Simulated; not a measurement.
An input (PBE, PAW, cutoff 420 eV, without spin-orbit coupling):

Input:
```yaml
crystal:
  lattice:
    - [4.4512978537, 0, 0]
    - [2.2256489269, 3.8549370211, 0]
    - [2.2256489269, -1.284979007, 3.7502736528]
  atoms:
    - { symbol: Ba, position: [0, 0, 0] }
    - { symbol: S, position: [0, 0.5, 0.5] }
basis: { ecutwfc: 420, ecutrho_ratio: 4, xc_grid: 2, fft_grid_basis: typed }
kpoints: { mp_grid: { grid: [9, 9, 9] } }
hamiltonian:
  xc: pbe
  dispersion: none
  pseudopotentials: { kind: paw }
scf: { occupations: { method: fermi_dirac, width: 0.05 } }
relax: { f_tol: 0.005, max_steps: 50, cell: { stress_tol: 0.01, fix: [a, b, gamma] } }
output: { forces: true, stress: true }
checkpoint: { write: state.ck, write_every: 1000 }
```

Which symmetry and how many k-points will the program report, and about how many plane waves at Γ?

Space group R-3m (ITA 166) with 12 operations, k-points 85 of 729, and 1267 plane waves at Γ.

And the final pressure?

1.02 GPa (compression positive).

The cells carry an imposed strain or load. Whether these cells are dynamically stable was not tested. The cell was made from BaS in the rock salt structure (space group Fm-3m, No. 225) by this change: biaxial strain −2.08 %, plane normal [111], relaxed out of plane.
